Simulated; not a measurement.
A self-consistent single point of Fe2Si (I4mm, 3 atoms in the cell) with the unnamed code.

Computed with PBEsol, default PAW files made with PBE (plane waves; the unnamed code).

```xyz
3
Lattice="-1.3434 1.3434 4.4392 1.3434 -1.3434 4.4392 1.3434 1.3434 -4.4392" Properties=species:S:1:pos:R:3 pbc="T T T"
Fe     0.0000     0.0000     3.0654
Fe     0.0000     0.0000     5.8630
Si     0.0000     0.0000     0.0000
```
Moments meant for the start (each program seeds them in its own way; μB, in the order of the atoms Fe Fe Si): 4.0 4.0 0.0.

Reference input (self-consistent single point, DFT, PBEsol, plane waves, default PAW files made with PBE): basis.ecutwfc = 420 eV; kpoints.mp_grid.grid = 12 12 12; hamiltonian.xc = pbesol; hamiltonian.pseudopotentials = {kind: paw} (the program's default PAW files); magnetization.spin_polarized = true; scf.occupations.method = gaussian; scf.occupations.width = 0.1 eV. This run's input differs from it in these lines:

Unnamed-code input:
```diff
@@ -12,3 +12,3 @@
 kpoints:
-  mp_grid: { grid: [12, 12, 12] }
+  mp_grid: { grid: [20, 20, 20] }
 hamiltonian:
@@ -19,3 +19,3 @@
 scf:
-  occupations: { method: gaussian, width: 0.1 }
+  occupations: { method: methfessel_paxton, width: 0.1 }
 output:
```

Output, abridged:

```
SCF iter   1: F=—  HF=-9522.431918 eV  |F-HF|=—  |Δ(HF+E_count)|=         —  Δρ=3.17e-1 (↑3.17e-1 ↓1.80e-1)  dr2=5.13e0  dr2_m=1.78e1  M=2.327 μB ∫|m|=2.585 μB  β_m=0.30  ethr=3.10e-3  ⟨swp⟩=5.2  Hψ=138754  notcnv=0
Mixer restart at iter 1: flushing history
all-band conjugate gradients solve this SCF's bands
preconditioner: auto → Kerker (q_TF=auto, 2.782 Å⁻¹)
spin=Collinear: Kerker preconditioning applied to the charge; magnetization (m = ρ↑ − ρ↓) channel mixes plain (no charge-response kernel on spin).
   [... lines left out ...]
SCF iter  16: F=—  HF=-9520.242700 eV  |F-HF|=—  |Δ(HF+E_count)|=   6.12e-8  S|Δr|=    0.00e0  Δρ=1.84e-5 (↑6.63e-6 ↓1.84e-5)  dr2=1.09e-7  dr2_m=3.45e-8  M=2.315 μB ∫|m|=2.600 μB  β_m=0.88  ethr=1.57e-9  ⟨swp⟩=1.3  Hψ=32789  notcnv=0  defer=3205
SCF iter  17: F=-9520.242700 eV  HF=-9520.242700 eV  |F-HF|=1.24e-8  |Δ(HF+E_count)|=   1.05e-8  S|Δr|=    0.00e0  Δρ=4.49e-6 (↑4.49e-6 ↓3.34e-6)  dr2=1.31e-8  dr2_m=1.05e-9  M=2.315 μB ∫|m|=2.600 μB  ethr=2.78e-10  ⟨swp⟩=8.3  Hψ=127043  notcnv=0
SCF 1 converged in 17 iterations: F = -9520.242700 eV  dr2 = 1.31e-8
Stability not checked (fill_not_monotonic)
Magnetization: 2.3152 μB (19.1576 up, 16.8424 down)
Absolute magnetization: 2.6005 μB (∫|ρ↑−ρ↓|, with the PAW one-centre terms)
Spin contamination: 0.0343 ħ² per cell (⟨S²⟩ above its minimum at these occupations)
Per-site moments (μB) at R_I (Å): [(1.1279673051848593, 0.9671419337063752), (1.2936525885156496, 0.9793707523831667), (-0.05320482105118027, 0.9671419337063752)]
Free energy (F): -9520.242700 eV
Internal energy: -9520.242801 eV  (E = F + TS)
E sigma→0 (E₀):  -9520.242725 eV
Entropy (-TS):   0.000101 eV (0.034 meV/atom)
   [... lines left out ...]
Fermi energy:    18.162892 eV
   [... lines left out ...]
  atom   3  Si    -0.00000000     0.00000000     0.16911960
--- Stress (GPa, compression-positive) ---
       -5.948636       0.000000       0.000000
        0.000000      -5.948636       0.000000
        0.000000       0.000000      -5.974142
  P = ⅓ Tr σ = -5.9571 GPa (-59.571 kbar)
  The stress holds the Pulay correction. Without it, at fixed plane waves, as pw.x and ABINIT print it: P = -6.0466 GPa
```

The run converged in 17 iterations. Against the reference run the free energy goes up by 1.6 meV/atom, the pressure moves little (-5.86 to -5.96 GPa), the largest force moves little (0.686 to 0.688 eV/Å) and the size of the net moment stays at 0.77 μB/atom.

The starting cell comes from a database of computed structures (which also holds hypothetical and non-ambient phases and stackings), without a prior relaxation at this level. Its lattice was rescaled by up to half a per cent. One atom was moved a little off its site on purpose. The magnetic order is the one reached from the typed start; others were not searched systematically. With a pressure of about -6 GPa the cell is away from its equilibrium volume at this level. The unnamed code's pressure includes its estimate of the finite-basis (Pulay) stress.

Cost on one core of a shared machine: roughly 3 min.
